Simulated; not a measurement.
Base system: TaC in the rock salt structure (space group Fm-3m, No. 225).

```xyz
2
Lattice="0.0000 2.2379 2.2379 2.2379 0.0000 2.2379 2.2379 2.2379 0.0000" Properties=species:S:1:pos:R:3 pbc="T T T"
C      0.0000     0.0000     0.0000
Ta     2.2379     2.2379     2.2379
```

Level of theory: PBE, PAW, 420 eV (without spin-orbit coupling).

One change was made to it. Results:

```csv
quantity,base,after
density,14.29 g/cm³,11.39 g/cm³
shortest interatomic distance,2.238 Å,2.401 Å
```

**Question.** Which of these changes matches the shifts?
(A) Ta → Nb
(B) Ta → W
(C) C → Si
(D) C → Be

**Answer.** D, C → Be. For comparison, the density in the other runs: Ta → Nb gives 7.72 g/cm³; C → Si gives 10.17 g/cm³; Ta → W gives 15.48 g/cm³.

Whether these cells are dynamically stable was not tested. As relaxed here, TaBe and TaSi are hypothetical phases, not in the database extracts checked. For WC in this form, whether it has been made was not checked. All final runs are without spin polarisation. An odd electron count without spin: TaBe, TaC, NbC and TaSi.
